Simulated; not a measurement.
```
CELL_PARAMETERS angstrom
      4.19618     0.00000    -0.03357
     -2.09809     3.63400     0.01678
     -0.05464     0.00000     6.82953
ATOMIC_POSITIONS crystal
  Cd 0.33469 0.66662 0.99913
  Cd 0.66807 0.33338 0.49913
  S  0.33198 0.66672 0.37567
  S  0.66526 0.33328 0.87567
```

No spin polarisation.

Computed with PBE (PAW, no spin-orbit coupling). Γ-centred 9×9×5 mesh, Fermi–Dirac width 0.05 eV.

Problem. Predict the stress and band gap.

Solution. The stress (xx, yy, zz, yz, xz, xy; compression positive) is (0.00, 0.00, -0.01, 0.00, 0.24, 0.00) GPa and the band gap is 1.10 eV.

The cells carry an imposed strain or load. No phonon test of stability was made. The cell was made from CdS in the wurtzite structure (space group P6_3mc, No. 186) by this change: tensor shear ε_xz = −0.80 %.
